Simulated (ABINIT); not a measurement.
**Short convergence ladders for Ta (Im-3m, 1 atom in the cell)**

```xyz
1
Lattice="-1.6583 1.6583 1.6583 1.6583 -1.6583 1.6583 1.6583 1.6583 -1.6583" Properties=species:S:1:pos:R:3 pbc="T T T"
Ta     0.0000     0.0000     0.0000
```

Base method: PBE, PAW (JTH v2.0 PBE PAW) (plane waves; ABINIT 10.0.3).

Base settings: pseudos = [Ta.GGA_PBE-JTH.xml]; ecut = 20 Ha; pawecutdg = 40 Ha; pawxcdev = 0; occopt = 7; tsmear = 0.00367493 Ha; ngkpt = 5 5 5; nshiftk = 1; shiftk = 0 0 0; potentials = JTH v2.0 PBE PAW.

The count of work is k-points × plane waves × bands × iterations; it is no time. Core times come from one kind of shared machine, to one figure; runs under 30 s give none.

**The cutoff for other potential files**

Level: DFT, PBE, plane waves, norm-conserving pseudopotentials (PseudoDojo nc-sr-05 PBE standard).

In this ladder: pseudos = [Ta.upf]; pawecutdg = default; pawxcdev = default; potentials = PseudoDojo nc-sr-05 PBE standard.

The second cell is the first with its lattice scaled by 0.98.

The mesh stays at the base's, so the ladder's end is converged at best in this setting alone.

Only quantities that move along the ladder and can be compared are tabulated.

```tsv
ecut	free energy less the last step's (meV/atom)	energy of the compressed cell less the first (meV/atom)	pressure (GPa)	count of work / last
13 Ha	1989.34	58.46	-43.56	0.11
16 Ha	694.93	79.58	-21.51	0.15
20 Ha	119.21	61.66	-3.58	0.21
25 Ha	5.54	63.26	3.02	0.29
29 Ha	1.08	63.30	3.56	0.36
35 Ha	0.67	63.30	3.56	0.47
44 Ha	0.37	63.31	3.57	0.66
58 Ha	0.00	63.29	3.57	1.0
```

Coarsest ecut that holds the pressure within 0.05 GPa of the last step, with all finer ones: 29 Ha, at 0.36 of the last step's count of work; the step before is off by 0.55 GPa.

Coarsest ecut that holds the free energy within 5 meV/atom of the last step, with all finer ones: 29 Ha, at 0.36 of the last step's count of work; the step before is off by 5.5 meV/atom.

Coarsest ecut that holds the energy of the compressed cell less the first within 0.2 meV/atom of the last step, with all finer ones: 25 Ha, at 0.29 of the last step's count of work; the step before is off by 1.6 meV/atom.

The energy difference between the two cells stays within 1 meV/atom of the last step's from 25 Ha on, the total only from 35 Ha on: much of the error is common to both cells and cancels.

At the lowest cutoff the pressure lies 47.1 GPa under the last step's, the usual sign of Pulay stress in an incomplete plane-wave basis.

**The density cutoff**

The second cell is the first with its lattice scaled by 0.98.

The mesh stays at the base's, so the ladder's end is converged at best in this setting alone.

Only quantities that move along the ladder and can be compared are tabulated.

| pawecutdg | free energy less the last step's (meV/atom) | energy of the compressed cell less the first (meV/atom) | pressure (GPa) |
|---|---|---|---|
| 20 Ha | 0.83 | 64.66 | 3.57 |
| 25 Ha | -2.23 | 64.95 | 3.15 |
| 30 Ha | -0.11 | 64.44 | 3.29 |
| 40 Ha | -0.09 | 64.25 | 3.35 |
| 50 Ha | -0.37 | 64.46 | 3.29 |
| 80 Ha | 0.00 | 64.18 | 3.26 |

Coarsest pawecutdg that holds the pressure within 0.1 GPa of the last step, with all finer ones: 30 Ha; the step before is off by 0.11 GPa.

Coarsest pawecutdg that holds the free energy within 2 meV/atom of the last step, with all finer ones: 30 Ha; the step before is off by 2.2 meV/atom.

Coarsest pawecutdg that holds the energy of the compressed cell less the first within 0.2 meV/atom: not settled: the last two steps still differ by 0.27 meV/atom, over half the tolerance, so the ladder does not show it.

The energy difference between the two cells stays within 1 meV/atom of the last step's from 20 Ha on, the total only from 30 Ha on: much of the error is common to both cells and cancels.

**The relaxed cell against the cutoff**

In this ladder: ionmov = 3; ntime = 40; tolmxf = 0.0002 Ha/bohr; optcell = 2; dilatmx = 1.08; ecutsm = 0.5 Ha. Moved along: pawecutdg.

The mesh stays at the base's, so the ladder's end is converged at best in this setting alone.

Only quantities that move along the ladder and can be compared are tabulated.

| ecut | relaxed volume (Å³/atom) | relaxation steps | core time / last (rough) |
|---|---|---|---|
| 10 Ha | 18.591 | 4 | – |
| 12 Ha | 18.579 | 4 | 0.5 |
| 14 Ha | 18.576 | 4 | – |
| 17 Ha | 18.583 | 4 | 0.6 |
| 20 Ha | 18.572 | 4 | 0.6 |
| 24 Ha | 18.563 | 3 | 0.6 |
| 30 Ha | 18.566 | 3 | 0.8 |
| 40 Ha | 18.570 | 3 | 1 |

Coarsest ecut that holds the relaxed volume within 0.019 Å³/atom of the last step, with all finer ones: 12 Ha; the step before is off by 0.022 Å³/atom.

On the base run: the starting cell has typed, rounded lattice constants, without a prior relaxation at this level. Its lattice was rescaled by up to half a per cent. Spin polarisation is off. Without a gap this mesh is coarse (it stands for a supercell whose shortest vector is 14 Å).
